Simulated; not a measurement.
**How the band gap of ScAlMgO4 (R3m, No. 160, 7 atoms in the cell; start mp-1221961) moves with the method**

No measured value is used here.

The three hybrids are at the PBEsol cell, r²SCAN at its own relaxed cell (10.75 Å³/atom). The cell is an ordered model: Mg and Al have separate sites here, while in the real crystal they share one kind of site at random.

Question: Put these levels in order of the band gap that they give for ScAlMgO4 (R3m, No. 160, 7 atoms in the cell; start mp-1221961), smallest first: HSE06, dielectric-dependent PBEsol hybrid, r²SCAN, r²SCAN0.

Answer: r²SCAN (5.07 eV), HSE06 (6.09 eV), dielectric-dependent PBEsol hybrid (6.91 eV), r²SCAN0 (7.27 eV)

Computed values are for a static lattice.  The dielectric-dependent PBEsol hybrid took an exact-exchange fraction of 0.270 (1/ε∞ as computed). Values are at the PBEsol cell; r²SCAN at the level's own equilibrium cell. Cutoffs and k meshes differ between the levels. The program's density-functional and Hartree–Fock values are scalar-relativistic unless marked +SOC, with PAW data made under PBE.

A start named mp-… is a Materials Project structure, which need not be a measured phase.
